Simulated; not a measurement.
Related cells compared by their work function (top / bottom face where they differ).

Cell A: a slab of Be (hcp, P6₃/mmc) cut along (1 0 -1 0), 16 atoms, rectangular cell of 2.26 × 3.56 Å (8.1 Å²), symmetry Pmma, 14.1 Å thick under 16 Å of vacuum, in-plane vectors held at the crystal's; planes from bottom to top: Be × 16; all atoms within 0.5 Å of the crystal's sites, so no reconstruction; spin state with PBE: run without spin, k-point mesh 20×13×1.
```xyz
16
Lattice="2.2641 0.0000 0.0000 0.0000 3.5629 0.0000 0.0000 0.0000 30.4265" Properties=species:S:1:pos:R:3 pbc="T T T"
Be     1.6981     2.6722     8.1716
Be     0.5660     0.8907     8.6695
Be     0.5660     2.6722    10.0594
Be     1.6981     0.8907    10.6203
Be     1.6981     2.6722    11.9830
Be     0.5660     0.8907    12.5863
Be     0.5660     2.6722    13.9127
Be     1.6981     0.8907    14.5578
Be     1.6981     2.6722    15.8687
Be     0.5660     0.8907    16.5138
Be     0.5660     2.6722    17.8402
Be     1.6981     0.8907    18.4435
Be     1.6981     2.6722    19.8062
Be     0.5660     0.8907    20.3671
Be     0.5660     2.6722    21.7570
Be     1.6981     0.8907    22.2550
```

Cell B: a slab of Be (hcp, P6₃/mmc) cut along (1 0 -1 1), 18 atoms, oblique cell of 2.26 × 4.22 Å (9.2 Å²), symmetry C2/m, 14.0 Å thick under 16 Å of vacuum, in-plane vectors held at the crystal's; planes from bottom to top: Be2 × 9; all atoms within 0.5 Å of the crystal's sites, so no reconstruction; spin state with PBE: run without spin, k-point mesh 21×11×1.
```xyz
18
Lattice="2.2641 0.0000 0.0000 1.1321 4.0668 0.0000 0.0000 0.0000 30.0404" Properties=species:S:1:pos:R:3 pbc="T T T"
Be     1.1309     3.1034     8.2589
Be     2.2629     1.2902     8.0378
Be     2.2633     2.1971    10.0365
Be     1.1310     0.3314     9.6594
Be     1.1314     1.2811    11.7338
Be     1.1312     3.4757    11.4074
Be     2.2639     0.3430    13.4364
Be     2.2635     2.5324    13.1529
Be     2.2644     3.4618    15.1590
Be     1.1318     1.5877    14.8814
Be     1.1327     2.5171    16.8875
Be     2.2644     0.6397    16.6040
Be     2.2650     1.5738    18.6330
Be     2.2648     3.7683    18.3066
Be     1.1332     0.6512    20.3810
Be     1.1329     2.8523    20.0039
Be     1.1333     3.7592    22.0026
Be     2.2653     1.9460    21.7815
```

Computed with an electronic-structure code (plane waves, PAW), the program's default PAW set, cutoff 420 eV, 500 eV for r2SCAN. The structures are at rest with PBE, within the held lattices; other levels are single points on them. Neutral cells; Fermi-Dirac smearing of at most 0.10 eV in the solids, energies taken to zero width. The lattices are those relaxed with PBE, so at other levels the solids can be strained, which adds to the spread. Cells are local rest points, mostly with their start's symmetry. No correction for cell size. A dispersion term ran beside these levels; it doesn't touch the electrons. Vacuum level less Fermi level; the slabs are metallic.

**Question.** Predict the work function (top / bottom face where they differ) (eV) of each cell with PBE.

**Answer.** 
```json
[
 {"system": "A", "PBE": "4.51"},
 {"system": "B", "PBE": "5.04"}
]
```

With PBE the top face's value of B exceeds that of A by 0.53 eV.

**Question.** And at the other levels?

**Answer.** 
```tsv
cell	r2SCAN
A	4.51
B	5.08
```

With r2SCAN the top face's value of B exceeds that of A by 0.57 eV.

The program is a code for electronic structure.
